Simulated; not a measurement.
Structures of equal composition on the (0001) surface of 4H silicon carbide (Si plane on top): (√3x√3)R30° C adatom at H3; (√3x√3)R30° C adatom at T4. The slabs share one bottom face, and each structure is named by its start. These are constructed structures in small cells; real faces may alloy, dewet or reconstruct in larger ones, and not all known structures of the face are among them. Slabs of about 10 Å with all that they carry, Fermi-Dirac smearing of 0.025 eV. Bottom of the slabs: H caps. Relaxed from the named starts with such symmetry as they have, on meshes of like density; energies extrapolated to zero smearing; no spin-orbit coupling, no U. Spin-polarised runs, if any, are marked in brackets, and their order is one that fits the cell; the others ran without spin. Where a second, spin-polarised start was run, the lower counts.

Host crystal: 4H silicon carbide, with a band gap (PBE, scalar-relativistic without spin-orbit coupling).

These are PBE (plane waves to 420 eV, PAW) values and carry that method's errors.

Put the candidates in order of energy per 1x1 cell, lowest first, for PBE.

(√3x√3)R30° C adatom at H3 (0.000 eV [spin, 1.0 μB a cell], gap 0.77 eV on the mesh), (√3x√3)R30° C adatom at T4 (0.036 eV [spin, 0.7 μB a cell], no gap over 0.04 eV on the mesh)
